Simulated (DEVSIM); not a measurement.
## abrupt In0.49Ga0.51P p-n junction

System: abrupt In0.49Ga0.51P p-n junction, at 350 K.

| layer (left to right) | material | thickness (μm) | Nd (cm⁻³) | Na (cm⁻³) | τn (s) | τp (s) |
|---|---|---|---|---|---|---|
| 1 | In0.49Ga0.51P | 24.0 | - | 5e15 | 5.9e-9 | 5.9e-9 |
| 2 | In0.49Ga0.51P | 0.650 | 5.2e17 | - | 5.9e-9 | 5.9e-9 |

Left contact: ohmic. Right contact: ohmic. Voltage is applied to the left contact. Recombination: SRH at mid-gap, radiative. Mobility is μmin + (μ − μmin)/(1 + (N/Nref)^α).

This is a model device: material constants are rounded textbook-type values typed into the input, and sizes, dopings and lifetimes were drawn at random. Values at 300 K; Nc and Nv go as T^1.5, mobilities as T to minus their exponent, the gap by Varshni's rule with the affinity fixed.

```tsv
parameter	In0.49Ga0.51P
gap (eV)	1.89
affinity (eV)	4
permittivity	11.8
Nc (cm⁻³)	9e17
Nv (cm⁻³)	1.3e19
μn (cm²/Vs)	1500
μp (cm²/Vs)	80
μn,min	400
μp,min	15
Nref,n	2e16
Nref,p	1.5e17
αn	0.7
αp	0.8
T exponent of μn	1.66
T exponent of μp	2
B (cm³/s)	1e-10
Varshni α (eV/K)	0.0005
Varshni β (K)	250
```

Model (solved in DEVSIM): 1D drift-diffusion, Boltzmann statistics, complete ionisation; no tunnelling, impact ionisation, image-force lowering or self-heating.

The potential step across the device at zero bias is 1.602 V, the largest field in the device at zero bias is 59000 V/cm and the dark forward voltage at 1 A/cm² comes out as 1.382 V.

Dark forward current:

| V (V) | J (A/cm²) |
|---|---|
| 0.05 | 8.8e-12 |
| 0.15 | 7.0e-11 |
| 0.20 | 1.7e-10 |
| 0.30 | 9.5e-10 |
| 0.40 | 5.3e-9 |
| 0.50 | 2.9e-8 |
| 0.55 | 6.9e-8 |
| 0.65 | 3.8e-7 |
| 0.75 | 2.2e-6 |
| 0.80 | 5.2e-6 |
| 0.90 | 3.0e-5 |
| 1.00 | 0.00019 |
| 1.05 | 0.00050 |
| 1.15 | 0.0046 |
| 1.25 | 0.063 |
| 1.35 | 0.63 |
| 1.40 | 1.3 |
| 1.50 | 3.2 |
| 1.60 | 5.5 |
| 1.65 | 6.9 |
| 1.75 | 10 |
| 1.85 | 14 |
| 1.90 | 16 |
| 2.00 | 20 |
| 2.10 | 25 |
| 2.20 | 31 |
| 2.25 | 34 |
| 2.35 | 40 |

Dark reverse current:

```
V (V)   J (A/cm²)
------  ---------
-0.20    -1.4e-11
-0.50    -2.9e-11
-1.00    -5.0e-11
-1.50    -6.9e-11
-2.00    -8.5e-11
-3.00    -1.1e-10
-4.00    -1.4e-10
-5.00    -1.6e-10
-6.50    -1.9e-10
-8.00    -2.2e-10
-10.00   -2.5e-10
```
